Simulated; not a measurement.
**Pulling apart zinc-blende BAs on a (110) plane**

A periodic column of 16 atoms of zinc-blende BAs on a (110) plane, 13.6 Å high with a cross-section of 16.36 Å², is opened rigidly by δ between two planes (AsB and AsB) that lie 1.70 Å apart in the crystal; no atom relaxes. E is the energy per area over the closed crystal. It reaches 4.58 J/m² at δ = 3.5 Å and 4.590 J/m² at 7 Å, which is taken as W, the work of separation into unrelaxed faces. Rose's binding relation, made for metals, has E = W·[1 - (1 + t)·exp(-t)] with t = δ/λ, so each row gives a t, and t should be a line through zero in δ. At large t a small error in W moves t much: 1 % in W is about 0.05 at t = 3. Calculation: PBE (plane waves to 420 eV, PAW). All rows share a 8×6×2 k mesh and Fermi-Dirac smearing of 0.05 eV (energies taken to zero smearing), without spin polarisation or spin-orbit coupling.

| δ (Å) | t | E (J/m²) |
|---|---|---|
| 0.30 | 0.55 | 0.490 |
| 0.45 | 0.84 | 0.947 |
| 0.60 | 1.14 | 1.449 |
| 0.80 | 1.56 | 2.116 |
| 1.00 | 2.00 | 2.725 |
| 1.70 | ? | ? |

Fit t of the 5 rows that show it with a straight line. With u = δ - 0.63, the rows have u = -0.33000, -0.18000, -0.03000, 0.17000, 0.37000. Means: u 0, t 1.218. About the means, the sum of products is 0.63830 and the sum of squares of u is 0.30800; the slope is their ratio. Least squares gives t = 1.218 + 2.072·u. Residuals (row less fit): 0.016, -0.005, -0.016, -0.010, 0.015; standard error 0.017 (degrees of freedom: 3). The slope gives λ = 0.48 Å, and the line's value at δ = 0 is -0.09, where the relation has zero. The relation's largest opening stress is W/(e·λ) = 4.590/(2.718 × 0.48) × 10 = 35 GPa; the steepest step between computed openings has 33 GPa.

**Question.** Estimate the missing t (δ = 1.70); what did the run itself give?

**Answer.** u = 1.07000, so t = 1.218 + 2.072 × 1.07000 = 3.435. The calculation gives 3.71, 0.275 above the prediction (8.7 % of the range of t in the table). The row lies outside the fitted rows, so this is an extrapolation.

 Openings of 0.15, 1.3, 2.2 and 2.8 Å were run too and aren't shown. Only series are tabulated where E rises all the way to W of 0.6 J/m² or more and the shown t lie near a line through zero, so the table doesn't show how often the relation holds.

In energy, the predicted t means E = 4.590 × [1 - (1 + 3.44)·exp(-3.44)] = 3.94 J/m², against 4.06 J/m² from the run.

Each row is one calculation, so residuals can be the form's limits or numerical noise.
